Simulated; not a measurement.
**WS2 (2×2) on HfS2 (√3×√3), twisted by 210.0° (HfS2 octahedral (1T); WS2 trigonal-prismatic (1H); layers strained to one cell)**

Computed with PBE+D3(BJ) (plane waves to 420 eV, PAW). Spin–orbit coupling is left out; with elements this heavy it can move edges by tenths of an eV. Its k-point mesh 6×6×1, Fermi–Dirac width 0.01 eV. A dipole correction is on.

* **gap between facing atomic planes**: 3.17 Å
* **step of the vacuum level across the stack (top less bottom)**: -0.08 eV
* **in-plane strain of WS2 against the same sheet relaxed alone**: -0.8 %
* **interaction energy of the frozen layers**: -23.5 meV/Å²
* **interaction energy without the D3 term at this geometry**: +5.1 meV/Å²
* **PBE gap over the mesh and listed points off it**: 0.59 eV
* **valence and conduction edges under the vacuum level of the lower face**: 5.74 and 5.15 eV
* **valence and conduction offsets, upper less lower, from the shift of the potential inside the sheets**: +0.61 and +1.35 eV
* **pair of offsets from the separate layers' vacuum levels**: +0.68 and +1.41 eV
* **alignment**: type II (staggered)

```xyz
21
Lattice="6.2661 0.0000 0.0000 -3.1330 5.4266 0.0000 0.0000 0.0000 27.2400" Properties=species:S:1:pos:R:3 pbc="T T T"
S     -1.0375     5.4275     9.0011
S      2.0861     3.6114     9.0011
S     -1.0485     1.8143     9.0011
Hf     0.0000     0.0000    10.4401
Hf     0.0000     3.6177    10.4621
Hf     3.1330     1.8089    10.4670
S      1.0387     1.8012    11.9069
S      1.0538     5.4256    11.9069
S     -2.0925     3.6264    11.9069
S      0.0000     0.0000    15.0770
S     -1.5620     2.7063    15.0842
S      3.1247    -0.0004    15.0842
S      1.5703     2.7207    15.0842
W     -1.5694     4.5190    16.6654
W      0.0042     1.8080    16.6654
W      1.5652     4.5263    16.6654
W      3.1330     1.8089    16.6661
S      0.0000     0.0000    18.2511
S     -1.5645     2.7104    18.2513
S      3.1296    -0.0003    18.2513
S      1.5680     2.7165    18.2513
```
